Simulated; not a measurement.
Amorphous Si₄₀O₂₀, 60 atoms at 2.29 g/cm³, one PBE-relaxed geometry, zone centre. Methods: PBE, scalar-relativistic without spin-orbit coupling; r2SCAN, scalar-relativistic without spin-orbit coupling. Plane waves to 420 eV (r2SCAN 500 eV). The usual formal charges leave 120 electrons over, which in so silicon-rich an oxide mostly form Si–Si bonds. The level spacing at the Fermi energy may lie between defect states and needn't be the band gap. The spacing changes strongly with the k-mesh, so it is a value of this cell and mesh. The higher rungs were started with moments on some atoms, which died out.

It comes from a melt-quench run on a machine-learned potential (CHGNet), relaxed afterwards by DFT. O atoms were pushed apart under 1.9 Å during the dynamics, to hinder bonds among them. The hot cell started wider than the set density and was brought back towards it in steps. It is the lowest in DFT energy of 2 quenches. It is a model cell: composition and starting density were chosen by hand, and all elements were melted together. No dispersion term was used. Its density started from a set value of 2.20 and ended at 2.29 g/cm³. The simulated quench (nominally 150 K/ps over its main leg) is rapid and tends to freeze in more defects than a deposited or slowly cooled glass has. Values belong to this one cell and scatter from quench to quench. Volume and shape were free in the relaxation. On a 2×2×2 Γ-centred mesh force components of up to 0.36 eV/Å stay, since the relaxation ran on the zone centre alone.

The relaxation ran on the zone centre alone. At PBE the level spacing at the Fermi energy is 0.09 eV on a 2×2×2 Γ-centred mesh, and the spacing at the zone centre alone 0.73 eV.

Question: What zone-centre spacing does r2SCAN give, roughly?

Answer: 0.80 eV (+0.07 eV against PBE).

The highest filled and the lowest empty state spread over these numbers of atoms (participation numbers): PBE: 24.1 and 15.0; r2SCAN: 22.9 and 14.4.
